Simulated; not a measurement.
# AgCl: response to strain

Start from AgCl in the rock salt structure (space group Fm-3m, No. 225; a = 5.447 Å). Axes: x, y, z lie along the cube axes.

Strains are applied to the cell and any free atomic positions relax.

All numbers come from PBEsol (PAW, spin-orbit coupling left out).

Notes on the quantities. energy relative to the base: free energy F; pressure: mean of the normal stresses, compression positive.

```json
[
 {"variant": "base", "band gap": "0.72 eV", "energy relative to the base": "0 meV/atom", "pressure": "0.00 GPa"},
 {"variant": "tensor shear ε_xy = +1.71 %", "band gap": "0.69 eV", "energy relative to the base": "+0.3 meV/atom", "pressure": "-0.01 GPa"},
 {"variant": "tensor shear ε_xy = +0.57 %", "band gap": "0.71 eV", "energy relative to the base": "0.0 meV/atom", "pressure": "0.00 GPa"},
 {"variant": "tensor shear ε_xy = +0.29 %", "band gap": "0.72 eV", "energy relative to the base": "0.0 meV/atom", "pressure": "0.00 GPa"},
 {"variant": "tensor shear ε_xy = +1.43 %", "band gap": "0.70 eV", "energy relative to the base": "+0.2 meV/atom", "pressure": "-0.01 GPa"},
 {"variant": "tensor shear ε_xy = +0.86 %", "band gap": "0.71 eV", "energy relative to the base": "+0.1 meV/atom", "pressure": "0.00 GPa"},
 {"variant": "tensor shear ε_xy = +2.00 %", "band gap": "[?]", "energy relative to the base": "[?]", "pressure": "-0.01 GPa"},
 {"variant": "tensor shear ε_xy = +1.14 %", "band gap": "0.70 eV", "energy relative to the base": "+0.2 meV/atom", "pressure": "0.00 GPa"}
]
```

Q: Complete the table.

A: 
- tensor shear ε_xy = +2.00 %, band gap: 0.68 eV
- tensor shear ε_xy = +2.00 %, energy relative to the base: +0.5 meV/atom

Whether these cells are dynamically stable was not tested.
